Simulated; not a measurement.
## Lattice parameter a of Te3As2 (model structure, started from the corundum type, R-3c, No. 167, 10 atoms in the primitive cell; a is that of the hexagonal cell) at several levels of theory

No measured value is used here.

```tsv
level (code)	value (Å)
PBE	7.314
PBEsol	7.157
PBE-D3(BJ)	7.123
```

The program's density-functional and Hartree–Fock values are scalar-relativistic unless marked +SOC, with PAW data made under PBE.

A model structure was made by putting elements into a prototype or built by hand; it is no filed structure, need not be a known phase, and can be a saddle point held by its symmetry.

The program is a first-principles code.
